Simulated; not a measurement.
The starting structures come from a database of crystals and need not be the phases stable at ambient conditions.

 Where the default PAW files enter, the runs use the earlier of the program's two default sets.

```
CELL_PARAMETERS angstrom
      5.06052     0.00000     0.00000
      0.00000     5.54135     0.00000
      2.53026     0.00000     4.38254
ATOMIC_POSITIONS crystal
  Si 0.50000 0.66667 0.00000
  Si 0.00000 0.00000 0.50000
  Si 0.50000 0.33333 0.50000
  O  0.20861 0.16667 0.58279
  O  0.41721 0.50000 0.79139
  O  0.20861 0.83333 0.20861
  O  0.79139 0.16667 0.41721
  O  0.58279 0.50000 0.20861
  O  0.79139 0.83333 0.79139
```

Space group of this cell: P6_422. The cell is taken as given.

Calculation: r2SCAN (plane waves, PAW).

The current runs along the normal of the first two printed vectors; no spin-orbit coupling. Scaled by the factor s: both lengths across the current (ions clamped). Meshes 8×6×8 and 6×6 across the current in all rows.

```json
[
 {"s": "0.98", "mean pressure (GPa)": "8.5", "slowest mid-gap decay constant κ (1/Å)": "?"},
 {"s": "1.00", "mean pressure (GPa)": "0.1", "slowest mid-gap decay constant κ (1/Å)": "0.524"},
 {"s": "1.02", "mean pressure (GPa)": "-6.9", "slowest mid-gap decay constant κ (1/Å)": "0.513"}
]
```

Q: Take the slope of the slowest mid-gap decay constant κ against ln s from the two given rows, extrapolate to s = 0.98, and say what the run there gives.

A: Slope = (0.513 − 0.524) / ln 1.02 = -0.555 1/Å. The line gives 0.524 + (-0.555) × ln 0.98 = 0.535 1/Å. The run gives 0.533 1/Å, which agrees with the line to about 0.002 1/Å. κ is read at a point near mid-gap on an energy grid with steps of about 0.3 eV, and the values are rounded, so a difference this small does not show a real curvature.
